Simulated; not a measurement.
# Ga2O3: response to strain

Start from Ga2O3 in the corundum structure (space group R-3c, No. 167).

```xyz
10
Lattice="2.5288 1.4600 4.5410 -2.5288 1.4600 4.5410 0.0000 -2.9201 4.5410" Properties=species:S:1:pos:R:3 pbc="T T T"
Ga     0.0000     0.0000     8.7753
Ga     0.0000     0.0000     1.9638
Ga     0.0000     0.0000     4.8477
Ga     0.0000     0.0000    11.6592
O      0.7666     1.5923     5.6763
O     -1.7623    -0.1323     5.6763
O     -0.7666    -1.5923     7.9468
O     -0.9957     1.4600     7.9468
O      1.7623     0.1323     7.9468
O      0.9957    -1.4600     5.6763
```

Cartesian axes are those of the cell as printed.

Strains are applied to the cell and any free atomic positions relax.

Method: PBE/PAW, no spin-orbit coupling.

Candidates:
(a) tensor shear ε_xz = +1.20 %
(b) tensor shear ε_xz = +1.60 %
(c) tensor shear ε_xz = +0.40 %

Notes on the quantities. energy relative to the base: free energy F.

### Question
Order them by energy relative to the base, lowest first.

### Answer
(c) tensor shear ε_xz = +0.40 % (+0.1 meV/atom), (a) tensor shear ε_xz = +1.20 % (+1.3 meV/atom), (b) tensor shear ε_xz = +1.60 % (+2.3 meV/atom)

Whether these cells are dynamically stable was not tested.
